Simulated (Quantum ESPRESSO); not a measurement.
Output of a Quantum ESPRESSO run (abridged):

```
     Message from routine setup:
     using ibrav=0 with symmetry is DISCOURAGED, use correct ibrav instead
     G-vector sticks info
     --------------------
     sticks:   dense  smooth     PW     G-vecs:    dense   smooth      PW
     Sum        1913     945    345                37361    13129    2897

     bravais-lattice index     =            0
     lattice parameter (alat)  =       8.9169  a.u.
     unit-cell volume          =     385.4673 (a.u.)^3
     number of atoms/cell      =            4
     number of atomic types    =            2
     number of electrons       =        60.00
     number of Kohn-Sham states=           36
     kinetic-energy cutoff     =      40.0000  Ry
     charge density cutoff     =     320.0000  Ry
     scf convergence threshold =      1.0E-09
     mixing beta               =       0.4000
     number of iterations used =            8  plain     mixing
     Exchange-correlation=  SLA  PZ   NOGX NOGC
                           (   1   1   0   0   0   0   0)

     crystal axes: (cart. coord. in units of alat)
               a(1) = (  -0.407927   0.407927   0.816817 )
               a(2) = (   0.407927  -0.407927   0.816817 )
               a(3) = (   0.407927   0.407927  -0.816817 )

     reciprocal axes: (cart. coord. in units 2 pi/alat)
               b(1) = (  0.000000  1.225709  0.612132 )
               b(2) = (  1.225709  0.000000  0.612132 )
               b(3) = (  1.225709  1.225709  0.000000 )

     ./ir_lda_v1.2.uspp.F.UPF
     Pseudo is Ultrasoft + core correction, Zval = 15.0
     Using radial grid of  983 points,  7 beta functions with:
     Q(r) pseudized with  8 coefficients,  rinner =    1.400   1.400   1.400
                                                       1.400   1.400

     ./rh_lda_v1.4.uspp.F.UPF
     Pseudo is Ultrasoft + core correction, Zval = 15.0
     Using radial grid of  969 points,  7 beta functions with:
     Q(r) pseudized with  8 coefficients,  rinner =    1.200   1.200   1.200
                                                       1.200   1.200

     atomic species   valence    mass     pseudopotential
     Ir               15.00   192.21700     Ir( 1.00)
     Rh               15.00   102.90550     Rh( 1.00)

     16 Sym. Ops., with inversion, found

   Cartesian axes

     site n.     atom                  positions (alat units)
         1        Ir     tau(   1) = (  -0.0000000   0.4079272   0.4084087  )
         2        Ir     tau(   2) = (   0.4079272  -0.0000000   0.4084087  )
         3        Ir     tau(   3) = (   0.0000000   0.0000000   0.8168175  )
         4        Rh     tau(   4) = (   0.0000000   0.0000000   0.0000000  )

     number of k points=    30  Fermi-Dirac smearing, width (Ry)=  0.0073
                       cart. coord. in units 2pi/alat
        k(    1) = (   0.0000000   0.0000000   0.0000000), wk =   0.0092593
        k(    2) = (   0.2042848   0.2042848   0.0000000), wk =   0.0370370
        k(    3) = (   0.4085696   0.4085696   0.0000000), wk =   0.0370370
   [... 27 lines left out ...]

     Dense  grid:    37361 G-vectors     FFT dimensions: (  54,  54,  54)

     Smooth grid:    13129 G-vectors     FFT dimensions: (  36,  36,  36)

     Initial potential from superposition of free atoms

     starting charge      57.9999, renormalised to      60.0000

     negative rho (up, down):  1.152E+00 0.000E+00

     Self-consistent Calculation

     iteration #  1     ecut=    40.00 Ry     beta= 0.40
     Davidson diagonalization with overlap
     ethr =  1.00E-02,  avg # of iterations =  2.0

     negative rho (up, down):  1.030E+00 0.000E+00

     total energy              =    -716.45423834 Ry
     estimated scf accuracy    <       3.18168712 Ry

     iteration #  2     ecut=    40.00 Ry     beta= 0.40
     Davidson diagonalization with overlap
     ethr =  5.30E-03,  avg # of iterations =  2.0

     negative rho (up, down):  1.036E+00 0.000E+00

     total energy              =    -715.94253258 Ry
     estimated scf accuracy    <       5.45170635 Ry

     iteration #  3     ecut=    40.00 Ry     beta= 0.40
     Davidson diagonalization with overlap
     ethr =  5.30E-03,  avg # of iterations =  2.0

     negative rho (up, down):  1.002E+00 0.000E+00

     total energy              =    -716.93592776 Ry
     estimated scf accuracy    <       1.62593210 Ry

   [... 8 blocks of this kind left out ...]

     iteration # 12     ecut=    40.00 Ry     beta= 0.40
     Davidson diagonalization with overlap
     ethr =  1.67E-10,  avg # of iterations =  2.0

     negative rho (up, down):  9.851E-01 0.000E+00

     total energy              =    -717.00186348 Ry
     estimated scf accuracy    <       0.00000002 Ry

     iteration # 13     ecut=    40.00 Ry     beta= 0.40
     Davidson diagonalization with overlap
     ethr =  3.97E-11,  avg # of iterations =  2.4

     negative rho (up, down):  9.851E-01 0.000E+00

     End of self-consistent calculation

          k = 0.0000 0.0000 0.0000 (  1647 PWs)   bands (ev):

   -26.6106 -26.4570 -26.4570 -26.3858 -26.3858 -26.2221 -26.0925 -26.0660
   -26.0660 -23.6110 -23.6110 -23.6061  12.9586  15.8934  16.3764  17.2632
    17.5634  18.6656  18.6656  18.7433  18.7433  19.6076  19.6371  19.6371
    21.5666  21.6755  22.0902  22.0938  23.9851  24.2286  24.4975  24.4975
    24.8200  25.2950  31.5981  31.8246

          k = 0.2043 0.2043 0.0000 (  1647 PWs)   bands (ev):

   -26.6175 -26.4400 -26.4400 -26.3871 -26.3591 -26.1825 -26.1622 -26.1025
   -26.0564 -23.6238 -23.6082 -23.6077  13.7242  16.3713  16.9715  17.7529
    17.8675  17.8712  17.9941  19.1068  19.2448  19.3958  19.9173  19.9519
    21.4219  21.5583  21.7072  21.7894  22.1809  23.1351  23.6208  23.8618
    24.2008  28.6674  29.7843  30.0111

   [... 28 blocks of this kind left out ...]

     the Fermi energy is    23.1749 ev

!    total energy              =    -717.00186348 Ry
     estimated scf accuracy    <          9.1E-11 Ry
     smearing contrib. (-TS)   =      -0.00944447 Ry
     internal energy E=F+TS    =    -716.99241902 Ry

     The total energy is F=E-TS. E is the sum of the following terms:
     one-electron contribution =     -48.25416035 Ry
     hartree contribution      =      78.79644202 Ry
     xc contribution           =    -180.54793062 Ry
     ewald contribution        =    -566.98677007 Ry

     convergence has been achieved in  13 iterations

     negative rho (up, down):  9.851E-01 0.000E+00

     Forces acting on atoms (cartesian axes, Ry/au):

     atom    1 type  1   force =    -0.00000000   -0.00000000   -0.00000000
   [... zero for the other atoms too ...]

     Total force =     0.000000     Total SCF correction =     0.000000

     negative rho (up, down):  9.851E-01 0.000E+00
          total   stress  (Ry/bohr**3)                   (kbar)     P=     -157.12
  -0.00105767   0.00000000   0.00000000         -155.59        0.00        0.00
   0.00000000  -0.00105767   0.00000000            0.00     -155.59        0.00
   0.00000000   0.00000000  -0.00108883            0.00        0.00     -160.17

   JOB DONE.
```

### Question
What input produced this log?

### Answer
Other spellings and defaults could give the same log, and not every line can be read from it. The input that was run (DFT, LDA (PZ), plane waves, GBRV 1.5 ultrasoft (LDA) pseudopotentials):

```fortran
&CONTROL
  calculation = 'scf'
  prefix = 'run'
  outdir = './tmp'
  pseudo_dir = './'
  tprnfor = .true.
  tstress = .true.
/
&SYSTEM
  ibrav = 0
  celldm(1) = 8.9168690100
  nat = 4
  ntyp = 2
  ecutwfc = 40
  ecutrho = 320
  occupations = 'smearing'
  smearing = 'fd'
  degauss = 0.0073499
/
&ELECTRONS
  conv_thr = 1.0d-9
  mixing_beta = 0.4
/
ATOMIC_SPECIES
Ir   192.2170  ir_lda_v1.2.uspp.F.UPF
Rh   102.9055  rh_lda_v1.4.uspp.F.UPF
ATOMIC_POSITIONS {crystal}
Ir    0.7500000000    0.2500000000    0.5000000000
Ir    0.2500000000    0.7500000000    0.5000000000
Ir    0.5000000000    0.5000000000    0.0000000000
Rh    0.0000000000    0.0000000000    0.0000000000
K_POINTS {automatic}
6 6 6  0 0 0
CELL_PARAMETERS {alat}
  -0.4079272285     0.4079272285     0.8168174536
   0.4079272285    -0.4079272285     0.8168174536
   0.4079272285     0.4079272285    -0.8168174536
```

The starting cell comes from a database of computed structures (which also holds hypothetical and non-ambient phases and stackings), without a prior relaxation at this level. Its lattice was rescaled by up to half a per cent. Spin polarisation is off. With a pressure of about -16 GPa the cell is away from its equilibrium volume at this level.
